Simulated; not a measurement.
Consider a (110) superlattice of 7 layers of InAs and 7 of InSb (both in the zinc blende type), in-plane lattice that of InAs; the cell holds In14As7Sb7; the substrate's cell, relaxed on its own mesh, departs from cubic by 0.2 %.

Computed with PBE (plane waves to 420 eV, PAW). Spin–orbit coupling is left out; with elements this heavy it can move edges by tenths of an eV. Its k-point mesh 7×5×1, Fermi–Dirac width 0.01 eV.

**Question.** Predict its period and gap.

**Answer.** The period comes out as 32.68 Å, the in-plane lattice vector comes out as 4.378 Å and the strain of bulk InSb held on this lattice, in plane and along the normal is -6.71 and -6.89 %, then +6.35 %. The PBE gap of the superlattice over the mesh and listed points off it is closed, bands overlapping by 0.1 eV.
